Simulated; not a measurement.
Defect migration in K2GeF6 (P6_3mc): interstitial H, charge state +1. All values below come from PBE, PAW (plane waves to 420 eV).

72-site cell at the relaxed PBE lattice, the Γ point alone, smearing 0.01 eV, spin-restricted, no finite-size correction. Static, classical nuclei. The charge state is imposed; whether it is stable for some Fermi level was not computed. Sites that were not tried may lie lower.

Barriers: single points on a 2×2×2 k-point mesh shifted by half a step along c at the bands' geometries.

The step: a concerted move, in which H travels most. Atoms about the jump, Cartesian Å from the middle of the jump, before and after:

```csv
atom,x0,y0,z0,x1,y1,z1
H1,0.51,0.06,-0.54,-0.51,-0.06,0.54
F2,1.01,0.36,0.45,0.78,0.05,0.67
F3,-2.04,-0.17,0.56,-1.54,-0.12,0.45
F4,0.09,-0.33,-1.53,-0.39,-0.67,-2.18
F5,-0.58,2.87,0.49,-0.52,2.85,0.58
F6,0.80,2.06,-2.28,0.85,1.66,-2.05
K7,-0.55,0.99,2.67,-0.40,1.16,3.05
K8,-0.62,-2.74,0.02,-0.47,-2.89,-0.14
F9,-1.73,1.56,-2.06,-1.79,1.57,-2.07
F10,2.09,-2.04,0.27,2.11,-2.21,0.48
Ge11,2.40,-0.74,1.49,2.30,-0.78,1.59
Ge12,-0.38,0.93,-3.07,-0.44,0.91,-3.10
F13,1.02,-1.38,2.46,1.10,-1.52,2.72
K14,2.52,2.77,-0.02,2.45,2.65,-0.01
```

Problem. Predict the transition state.

Solution. 
| atom | x | y | z |
|---|---|---|---|
| H1 | -0.07 | 0.23 | 0.03 |
| F2 | 0.76 | 0.44 | 0.47 |
| F3 | -1.82 | -0.15 | 0.57 |
| F4 | -0.26 | -0.48 | -1.88 |
| F5 | -0.64 | 2.94 | 0.44 |
| F6 | 0.84 | 1.86 | -2.16 |
| K7 | -0.53 | 1.01 | 2.94 |
| K8 | -0.56 | -2.81 | -0.09 |
| F9 | -1.80 | 1.62 | -2.13 |
| F10 | 2.07 | -2.05 | 0.40 |
| Ge11 | 2.46 | -0.84 | 1.67 |
| Ge12 | -0.41 | 0.91 | -3.09 |
| F13 | 1.05 | -1.44 | 2.59 |
| K14 | 2.49 | 2.75 | -0.02 |
It lies 0.25 eV above the start and 0.13 eV above the end. The saddle point's order was not checked.
